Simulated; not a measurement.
# ZrZn2: response to strain

The reference is ZrZn2 in the cubic Laves (MgCu2 type) structure (space group Fd-3m, No. 227; a = 7.2794 Å). Axes: x, y, z lie along the cube axes.

Strains are applied to the cell and any free atomic positions relax; under biaxial strain the out-of-plane vector relaxes too.

The values are results of PBEsol/PAW, scalar-relativistic without spin-orbit coupling, not measurements.

Notes on the quantities. energy relative to the base: free energy F.

| variant | space group | energy relative to the base | shortest interatomic distance |
|---|---|---|---|
| base | Fd-3m (No. 227) | 0 meV/atom | 2.574 Å |
| biaxial strain −4.73 %, plane normal [001], relaxed out of plane | I4_1/amd (No. 141) | +54 meV/atom | 2.452 Å |
| isotropic strain −0.38 % | Fd-3m (No. 227) | +0.8 meV/atom | 2.564 Å |
| uniaxial strain ε_xx = −3.63 % | I4_1/amd (No. 141) | +14 meV/atom | 2.527 Å |
| uniaxial strain ε_xx = +3.76 % | I4_1/amd (No. 141) | +13 meV/atom | 2.574 Å |

Without a gap, meshes like the base's 11×11×11 leave anisotropic stresses uncertain by several tenths of a GPa, and small strain energies with them. Whether these cells are dynamically stable was not tested. All final runs are without spin polarisation.
